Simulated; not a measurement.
**(CdS)6/(CdSe)6 wurtzite (0001) superlattice on CdSe**

A (0001) superlattice of 6 layers of CdS and 6 of CdSe (both in the wurtzite type), in-plane lattice that of CdSe; the cell holds Cd12S6Se6. Offsets are the edge of CdSe less that of CdS.

Methods: PBE (plane waves to 420 eV, PAW); r2SCAN (plane waves to 500 eV, PAW); HSE06 (plane waves to 420 eV, PAW); HSE06 with spin-orbit coupling (plane waves to 420 eV, PAW). Geometries and values that name no level are of the first. Values not marked SOC have no spin–orbit coupling; PBE gaps are too small against experiment. Its k-point mesh 6×6×1, Fermi–Dirac width 0.01 eV. HSE06 ran on meshes of its own (6×6×1, 6×6×3); its edges and gaps are taken over the mesh and over extra points off it, mostly where PBE has its edges.

The period comes out as 41.19 Å. The in-plane lattice vector comes out as 4.383 Å. The strain of bulk CdS held on this lattice, in plane and along the normal is +4.44 %, then -3.81 % and the PBE gap of the superlattice over the mesh and listed points off it is 0.58 eV. The slope of the mean potential energy in CdS is +1.2 MV/cm × e and the slope of the mean potential energy in CdSe comes out as -1.0 MV/cm × e. The HSE06 gap of the superlattice over the mesh and listed points off it is 1.46 eV and the r2SCAN gap of the superlattice over the mesh and listed points off it comes out as 1.02 eV. The HSE06+SOC gap of the superlattice over the mesh and listed points off it is 1.33 eV and the valence offset, CdSe less CdS (PBE) comes out as +0.36 eV. The conduction offset, CdSe less CdS (PBE) is -0.03 eV and the valence offset, CdSe less CdS (HSE06 edges on the PBE line-up) is +0.42 eV. The conduction offset, CdSe less CdS (HSE06 edges on the PBE line-up) comes out as -0.04 eV.

```yaml
crystal:
  lattice:
    - [4.38280, 0.00000, 0.00000]
    - [-2.19140, 3.79562, 0.00000]
    - [0.00000, 0.00000, 41.19042]
  atoms:
    - { symbol: Cd, position: [0.33333, 0.66667, 0.00028] }
    - { symbol: S, position: [0.33333, 0.66667, 0.06284] }
    - { symbol: Cd, position: [0.66667, 0.33333, 0.08019] }
    - { symbol: S, position: [0.66667, 0.33333, 0.14275] }
    - { symbol: Cd, position: [0.33333, 0.66667, 0.16001] }
    - { symbol: S, position: [0.33333, 0.66667, 0.22259] }
    - { symbol: Cd, position: [0.66667, 0.33333, 0.23985] }
    - { symbol: S, position: [0.66667, 0.33333, 0.30245] }
    - { symbol: Cd, position: [0.33333, 0.66667, 0.31970] }
    - { symbol: S, position: [0.33333, 0.66667, 0.38231] }
    - { symbol: Cd, position: [0.66667, 0.33333, 0.39954] }
    - { symbol: S, position: [0.66667, 0.33333, 0.46213] }
    - { symbol: Cd, position: [0.33333, 0.66667, 0.47940] }
    - { symbol: Se, position: [0.33333, 0.66667, 0.54482] }
    - { symbol: Cd, position: [0.66667, 0.33333, 0.56622] }
    - { symbol: Se, position: [0.66667, 0.33333, 0.63158] }
    - { symbol: Cd, position: [0.33333, 0.66667, 0.65305] }
    - { symbol: Se, position: [0.33333, 0.66667, 0.71838] }
    - { symbol: Cd, position: [0.66667, 0.33333, 0.73985] }
    - { symbol: Se, position: [0.66667, 0.33333, 0.80517] }
    - { symbol: Cd, position: [0.33333, 0.66667, 0.82665] }
    - { symbol: Se, position: [0.33333, 0.66667, 0.89197] }
    - { symbol: Cd, position: [0.66667, 0.33333, 0.91346] }
    - { symbol: Se, position: [0.66667, 0.33333, 0.97879] }
```
